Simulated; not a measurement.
NaNbO3 (P4/mbm, No. 127, 10 atoms in the cell; start mp-4419; a measured phase of this formula has another space group) was calculated with LDA (PAW).

Numerical settings: plane-wave cutoff 520 eV, 6×6×8 k mesh (along the axes of the cell as run), Fermi–Dirac smearing 0.01 eV, no spin polarisation, scalar-relativistic PAW data made under PBE.

Cell (relaxed at this level):

```cif
data_Na2Nb2O6
_chemical_formula_sum 'Na2 Nb2 O6'
_space_group_name_H-M_alt 'P4/mbm'
_space_group_IT_number 127
_space_group_name_Hall '-P 4 2ab'
_cell_length_a 5.40734
_cell_length_b 5.40734
_cell_length_c 3.92779
_cell_angle_alpha 90.000
_cell_angle_beta 90.000
_cell_angle_gamma 90.000
loop_
_atom_site_label
_atom_site_type_symbol
_atom_site_symmetry_multiplicity
_atom_site_Wyckoff_symbol
_atom_site_fract_x
_atom_site_fract_y
_atom_site_fract_z
_atom_site_occupancy
Na1 Na 2 c 0.00000 0.50000 0.50000 1
Nb1 Nb 2 a 0.00000 0.00000 0.00000 1
O1 O 4 g 0.19087 0.30913 0.00000 1
O2 O 2 b 0.50000 0.50000 0.50000 1
```

Q: What does this level give for the band gap, smallest direct gap on the k points sampled and direct gap at Γ?

A: 
* **band gap**: 1.70 eV
* **smallest direct gap on the k points sampled**: 2.12 eV
* **direct gap at Γ**: 2.26 eV

Spin–orbit coupling is not included.

The computed numbers hold no vibrational or temperature effects.

It cost very roughly 21 core-seconds of CPU time.

A start named mp-… is a Materials Project structure, which need not be a measured phase.

The program is a first-principles code.
